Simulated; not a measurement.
Related cells compared by their Bader charge of metal.

Cell A: LiF (rock salt, Fm-3m), 2 atoms in the cell, k-point mesh 14×14×14 on the run's own vectors.
Space group Fm-3m (No. 225); a = b = c = 4.0667 Å, α = β = γ = 90.00°

```csv
atom,site,symmetry,x,y,z
Li,4a,m-3m,0.0000,0.0000,0.0000
F,4b,m-3m,0.5000,0.5000,0.5000
```
(The calculation used a cell of 2 atoms; values per cell refer to that cell.)

Cell B: MgO (rock salt, Fm-3m), 2 atoms in the cell, k-point mesh 14×14×14 on the run's own vectors.
```
CELL_PARAMETERS angstrom
      0.00000     2.12720     2.12720
      2.12720     0.00000     2.12720
      2.12720     2.12720     0.00000
ATOMIC_POSITIONS crystal
  Mg 0.00000 0.00000 0.00000
  O  0.50000 0.50000 0.50000
```

Computed with an electronic-structure code (plane waves, PAW), its PAW set soft_1, cutoff 420 eV. The structures are at rest with PBE. Neutral cells; Fermi-Dirac smearing of at most 0.05 eV in the solids, energies taken to zero width. A dispersion term ran beside these levels; it doesn't touch the electrons. Electrons of density maxima off the nuclei are shared among the atoms. Mean over the atoms, with the range where they differ; positive means electrons lost.

Question: What does PBE give for the Bader charge of metal of each cell (e)?

Answer: 
```
cell   PBE
----  ----
A     0.90
B     1.72
```

With PBE the value of B exceeds that of A by 0.82 e.

The program is a quantum-chemistry and plane-wave code.
